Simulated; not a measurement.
Worked example: self-consistent single point of LaPt2 (Fd-3m, 6 atoms in the cell) in the unnamed code.

Level of theory: LDA (PW92), PAW files made with PBE (plane waves; the unnamed code).

```
LaPt2
1.0
    0.00000     3.91631     3.91631
    3.91631     0.00000     3.91631
    3.91631     3.91631     0.00000
La Pt
2 4
Direct
  0.50000   0.50000   0.50000
  0.75000   0.75000   0.75000
  0.12500   0.12500   0.12500
  0.62500   0.12500   0.12500
  0.12500   0.12500   0.62500
  0.12500   0.62500   0.12500
```

Reference input (self-consistent single point, DFT, PBEsol, plane waves, PAW files made with PBE): basis.ecutwfc = 420 eV; kpoints.mp_grid.grid = 7 7 7; hamiltonian.xc = pbesol; hamiltonian.pseudopotentials = {kind: paw} (the program's default PAW files); scf.occupations.method = gaussian; scf.occupations.width = 0.2 eV. This run's input differs from it in these lines:

Unnamed-code input:
```diff
@@ -17,3 +17,3 @@
 hamiltonian:
-  xc: pbesol
+  xc: lda
   pseudopotentials: { paw: { folder: ./paw }, kind: paw }
```

Output, abridged:

```
SCF iter   1: F=—  HF=-61189.905477 eV  |F-HF|=—  |Δ(HF+E_count)|=         —  Δρ=7.72e-1  dr2=1.53e3  ethr=3.10e-3  ⟨swp⟩=4.0  Hψ=4352  notcnv=0
all-band conjugate gradients solve this SCF's bands
preconditioner: auto → Kerker (q_TF=auto, 2.619 Å⁻¹)
SCF iter   2: F=—  HF=-61151.150706 eV  |F-HF|=—  |Δ(HF+E_count)|=    3.88e1  Δρ=3.14e-1  dr2=2.23e2  ethr=3.10e-3  ⟨swp⟩=3.4  Hψ=8126  notcnv=0
automatic band count: the SCF goes on with 67 bands, as 57 were too few: the levels above may hold too much charge
   [... lines left out ...]
SCF iter   9: F=—  HF=-61144.130023 eV  |F-HF|=—  |Δ(HF+E_count)|=   2.93e-4  Δρ=3.07e-4  dr2=2.09e-4  ethr=1.48e-6  ⟨swp⟩=1.8  Hψ=1734  notcnv=0  defer=107
SCF iter  10: F=—  HF=-61144.129972 eV  |F-HF|=—  |Δ(HF+E_count)|=   5.11e-5  Δρ=1.05e-4  dr2=2.31e-5  ethr=2.23e-7  ⟨swp⟩=2.1  Hψ=1875  notcnv=0  defer=108
SCF iter  11: F=—  HF=-61144.129966 eV  |F-HF|=—  |Δ(HF+E_count)|=   5.58e-6  Δρ=3.55e-5  dr2=2.46e-6  ethr=2.46e-8  ⟨swp⟩=2.0  Hψ=1834  notcnv=0  defer=118
SCF iter  12: F=-61144.129966 eV  HF=-61144.129966 eV  |F-HF|=7.49e-10  |Δ(HF+E_count)|=   6.56e-7  Δρ=1.03e-6  dr2=9.60e-10  ethr=1.06e-10  ⟨swp⟩=10.7  Hψ=7130  notcnv=0
SCF 1 converged in 12 iterations: F = -61144.129966 eV  dr2 = 9.60e-10
Free energy (F): -61144.129966 eV
Internal energy: -61144.085724 eV  (E = F + TS)
E sigma→0 (E₀):  -61144.107845 eV
Entropy (-TS):   -0.044242 eV (-7.374 meV/atom)
Fermi energy:    18.489976 eV
--- Forces (eV/Å), atoms counted from 1 ---
  atom   1  La     0.00000000    -0.00000000    -0.00000000
   [... zero for the other atoms too ...]
--- Stress (GPa, compression-positive) ---
       -8.294128      -0.000000      -0.000000
        0.000000      -8.294128       0.000000
        0.000000      -0.000000      -8.294128
  P = ⅓ Tr σ = -8.2941 GPa (-82.941 kbar)
  The stress holds the Pulay correction. Without it, at fixed plane waves, as pw.x and ABINIT print it: P = -8.3239 GPa
```

The run converged in 12 iterations. Against the reference run the pressure goes from -4.95 to -8.29 GPa.

The starting cell comes from a database of computed structures (which also holds hypothetical and non-ambient phases and stackings), without a prior relaxation at this level. Its lattice was rescaled by a random factor within 2.5 % of one. Spin polarisation is off. With a pressure of about -8 GPa the cell is away from its equilibrium volume at this level. The unnamed code's pressure includes its estimate of the finite-basis (Pulay) stress.
